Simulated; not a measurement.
Wall time of one geometry of hexadecane (C₁₆H₃₄) on 8 threads on AMD EPYC 9R45. Gaussian bases, the program's default integral fits (RI-MP2: def2-universal-jkfit and cc-pVTZ-RIFIT, frozen core), an otherwise idle machine; small jobs can leave threads idle. Runs that failed, didn't converge or took under half a second are not listed.

Question: Which of PBE/def2-TZVPD (energy and forces), PBE0/def2-TZVPD (energy and forces), RI-MP2/cc-pVTZ (energy), r2SCAN/def2-TZVPD (energy and forces), wB97M-V/def2-TZVPD (energy and forces) take over three times as long as the quickest?

Answer: wB97M-V/def2-TZVPD (energy and forces).

```json
[
 {"level/basis": "PBE/def2-TZVPD", "basis functions": "898", "asked for": "energy and forces", "time": "6.6 s"},
 {"level/basis": "r2SCAN/def2-TZVPD", "basis functions": "898", "asked for": "energy and forces", "time": "9.5 s"},
 {"level/basis": "RI-MP2/cc-pVTZ", "basis functions": "956", "asked for": "energy", "time": "11 s"},
 {"level/basis": "PBE0/def2-TZVPD", "basis functions": "898", "asked for": "energy and forces", "time": "14 s"},
 {"level/basis": "wB97M-V/def2-TZVPD", "basis functions": "898", "asked for": "energy and forces", "time": "26 s"}
]
```
